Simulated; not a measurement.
Consider a periodic stack without vacuum, Ni2Si (1 0 0) on Si0.75Ge0.25, ordered (1 1 1) (film strained to the substrate, faces as cut): substrate slab Ge5Si15, film Si8Ni16, surface cells [[1, 0], [0, 1]] and [[1, 0], [-1, 1]], film strained by -4.2 and +4.8 %, faces GeSi/Si and NiSi/NiSi as cut (like faces can put a slab off its formula). Its start:

```
CELL_PARAMETERS angstrom
      3.91212     0.00000     0.00065
     -3.91212     6.77616     0.06587
      1.31197    -1.94236    26.16196
ATOMIC_POSITIONS crystal
  Ge 0.53828 0.87078 0.00884
  Ge 0.07374 0.29021 0.12615
  Ge 0.36415 0.64870 0.25112
  Ge 0.68354 0.00500 0.37069
  Ge 0.00898 0.35781 0.49768
  Si 0.97730 0.50985 0.01233
  Si 0.70501 0.94341 0.09938
  Si 0.76201 0.46225 0.09838
  Si 0.04891 0.79417 0.13051
  Si 0.04126 0.30613 0.21949
  Si 0.04128 0.81551 0.22061
  Si 0.37568 0.15251 0.24996
  Si 0.34432 0.65779 0.34369
  Si 0.36169 0.17240 0.34077
  Si 0.68284 0.50494 0.37470
  Si 0.67267 0.01601 0.46228
  Si 0.68524 0.52590 0.46646
  Si 0.01240 0.86548 0.49303
  Si 0.10374 0.29319 0.58187
  Si 0.09205 0.97324 0.58065
  Si 0.29868 0.64465 0.61965
  Si 0.55222 0.48433 0.69474
  Si 0.35580 0.22750 0.79259
  Si 0.56631 0.01072 0.70724
  Ni 0.91184 0.35437 0.65774
  Ni 0.89889 0.77442 0.65091
  Ni 0.96976 0.90735 0.74948
  Ni 0.97845 0.32139 0.74840
  Ni 0.60232 0.00126 0.61937
  Ni 0.21065 0.14445 0.67579
  Ni 0.68601 0.55282 0.78055
  Ni 0.24979 0.67548 0.71348
  Si 0.35743 0.72765 0.79968
  Si 0.60793 0.54222 0.88720
  Si 0.20766 0.23839 0.97257
  Si 0.58291 0.02411 0.89784
  Ni 0.01461 0.43052 0.84171
  Ni 0.95410 0.83776 0.84695
  Ni 0.99141 0.92831 0.94245
  Ni 0.83897 0.34471 0.93516
  Ni 0.66897 0.05973 0.81310
  Ni 0.25218 0.20227 0.87776
  Ni 0.57871 0.58408 0.97452
  Ni 0.26065 0.70502 0.91420
```

The start was prepared with a machine-learned potential, and the result is one local minimum, with the in-plane cell held and forces under 0.04 eV/Å; the film can end far from its bulk form.

These are PBE (plane waves to 420 eV, PAW) values and carry that method's errors. Spin–orbit coupling is left out; the runs are not spin-polarised; PBE gaps are too small against experiment. Its k-point mesh 8×4×1, Fermi–Dirac width 0.05 eV.

Task: Predict the relaxed interface.

Result: The interface area comes out as 26.5 Å² and the period comes out as 26.39 Å. The gaps between the outermost planes at the two interfaces is 1.19 and 0.64 Å and the Ni–Si contacts across the interfaces within 1.22 times the sum of covalent radii comes out as 8, mean 2.32 Å. The Ge–Ni contacts across the interfaces within 1.22 times the sum of covalent radii comes out as 5, mean 2.58 Å and the Si–Si contacts across the interfaces within 1.22 times the sum of covalent radii is 1, mean 2.50 Å. The estimate of the barrier is withheld, since the two interfaces are unlike.
